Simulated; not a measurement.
# By hand: formation energy of V_Ru in Ru (hcp, P6₃/mmc)

This concerns the formation energy of V_Ru in Ru (hcp, P6₃/mmc). Reaction: 95 Ru (hcp) → cell A.

A: a supercell of 96 sites of Ru (hcp, P6₃/mmc) with one empty Ru site amid 12 Ru; spin state with PBE: run without spin.

Method: PAW, neutral cells at 0 K with nuclei at rest, on structures from PBE. The program runs with its default PAW set. Other levels take these structures. The lattices are those relaxed with PBE, so at other levels the solids can be strained. Larger cells are relaxed from a start prepared with the learned potential CHGNet, on a coarser mesh till forces fall under 0.03 eV/Å, which some starts already meet. A dispersion term (D3(BJ), or D4 for r2SCAN) was computed beside these levels and is taken off wherever the name lacks it. The PAW files were made for PBE and serve at the other functionals too. Space groups of crystals are read within 0.01 Å. Mesh and cell size may move defect energies by 0.1 eV or more. Cell A has symmetry P-6m2 within 0.02 Å and got no random move, so less symmetric positions, which may lie lower, weren't tried.

Total energies of the cells in eV, at zero smearing width. They compare only within one column; the weights balance every element.

| cell | atoms | weight | r2SCAN |
|---|---|---|---|
| A: Ru:V_Ru | 95 | +1 | -559613.43599 |
| Ru (hcp) | 96 | −95/96 | -565507.21901 |

r2SCAN: (-559613.43599) − 95/96 × (-565507.21901) = 3.083 eV.

What follows from the r2SCAN value: With the reservoirs of the reaction as written, and without entropy terms or charged states, the share of sites that hold the defect in equilibrium is exp(−3.08 eV/k_BT) = 3.0×10^-16 at 1000 K.
